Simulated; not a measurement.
Response to strain in Ni

Consider Ni in the fcc (Cu type) structure (space group Fm-3m, No. 225; ferromagnetic; relaxed with 0.1 eV smearing).

```yaml
crystal:
  lattice:
    - [0.00000, 1.76032, 1.76032]
    - [1.76032, 0.00000, 1.76032]
    - [1.76032, 1.76032, 0.00000]
  atoms:
    - { symbol: Ni, position: [0.00000, 0.00000, 0.00000] }
```

Cartesian axes are those of the cell as printed.

Strains are applied to the cell and any free atomic positions relax; under biaxial strain the out-of-plane vector relaxes too; under stress the whole cell relaxes.

Method: DFT with PBE, PAW potentials and a 420 eV plane-wave cutoff, no SOC.

Notes on the quantities. energy relative to the base: free energy F; pressure: mean of the normal stresses, compression positive.

```tsv
variant	energy relative to the base	volume per atom	pressure
base	0 meV/atom	10.91 Å³	0.0 GPa
biaxial strain +2.25 %, plane normal [001], relaxed out of plane	+7.7 meV/atom	11.10 Å³	-3.2 GPa
biaxial strain +4.80 %, plane normal [001], relaxed out of plane	+30 meV/atom	11.27 Å³	-5.3 GPa
isotropic strain −4.87 %	+174 meV/atom	9.39 Å³	42.5 GPa
isotropic strain −4.79 %	+168 meV/atom	9.42 Å³	___
uniaxial strain ε_xx = −1.29 %	+1.6 meV/atom	10.77 Å³	___
uniaxial strain ε_xx = +1.05 %	+1.0 meV/atom	11.02 Å³	-2.0 GPa
uniaxial strain ε_zz = −2.10 %	+4.3 meV/atom	10.68 Å³	4.4 GPa
uniaxial stress, 1 GPa compression along x	+0.2 meV/atom	10.89 Å³	–
tensor shear ε_yz = +0.80 %	+1.1 meV/atom	10.91 Å³	0.1 GPa
```

### Question
What belongs in the blanks?

### Answer

- isotropic strain −4.79 %, pressure: 41.5 GPa
- uniaxial strain ε_xx = −1.29 %, pressure: 2.6 GPa

Stability under load was not tested beyond the relaxation.
